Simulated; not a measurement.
**Ta, response to strain**

Base system: Ta in the bcc (W type) structure (space group Im-3m, No. 229; a = 3.321 Å; relaxed with 0.1 eV smearing). Axes: x, y, z lie along the cube axes.

Strains are applied to the cell and any free atomic positions relax; under biaxial strain the out-of-plane vector relaxes too; under stress the whole cell relaxes.

All numbers come from plane-wave PAW DFT at the PBE level (unnamed code 420 eV), spin-orbit coupling left out, earlier PAW set.

Notes on the quantities. pressure: mean of the normal stresses, compression positive; energy relative to the base: free energy F.

```json
[
 {"case": "base", "pressure": "0.0 GPa", "energy relative to the base": "0 meV/atom", "volume per atom": "18.31 Å³"},
 {"case": "biaxial strain −1.24 %, plane normal [001], relaxed out of plane", "pressure": "2.0 GPa", "energy relative to the base": "+4.1 meV/atom", "volume per atom": "18.13 Å³"},
 {"case": "biaxial strain +1.32 %, plane normal [001], relaxed out of plane", "pressure": "(withheld)", "energy relative to the base": "+4.3 meV/atom", "volume per atom": "(withheld)"},
 {"case": "biaxial strain +2.14 %, plane normal [001], relaxed out of plane", "pressure": "-2.9 GPa", "energy relative to the base": "+11 meV/atom", "volume per atom": "18.61 Å³"},
 {"case": "biaxial strain −0.25 %, plane normal [111], relaxed out of plane", "pressure": "0.5 GPa", "energy relative to the base": "+0.2 meV/atom", "volume per atom": "18.26 Å³"},
 {"case": "isotropic strain −1.22 %", "pressure": "7.6 GPa", "energy relative to the base": "+15 meV/atom", "volume per atom": "17.65 Å³"},
 {"case": "isotropic strain +0.66 %", "pressure": "-3.7 GPa", "energy relative to the base": "+4.3 meV/atom", "volume per atom": "18.67 Å³"},
 {"case": "uniaxial strain ε_xx = −1.32 %", "pressure": "2.7 GPa", "energy relative to the base": "+2.7 meV/atom", "volume per atom": "18.07 Å³"},
 {"case": "uniaxial strain ε_zz = +2.77 %", "pressure": "-5.0 GPa", "energy relative to the base": "+11 meV/atom", "volume per atom": "18.81 Å³"},
 {"case": "uniaxial stress, 2 GPa compression along x", "pressure": "–", "energy relative to the base": "+1.6 meV/atom", "volume per atom": "18.25 Å³"}
]
```

Q: Some entries are withheld; estimate them.

A: 
- biaxial strain +1.32 %, plane normal [001], relaxed out of plane, pressure: -1.9 GPa
- biaxial strain +1.32 %, plane normal [001], relaxed out of plane, volume per atom: 18.50 Å³

Beyond what the load breaks, stability against distortions was not tested. The final runs are not spin-polarised.
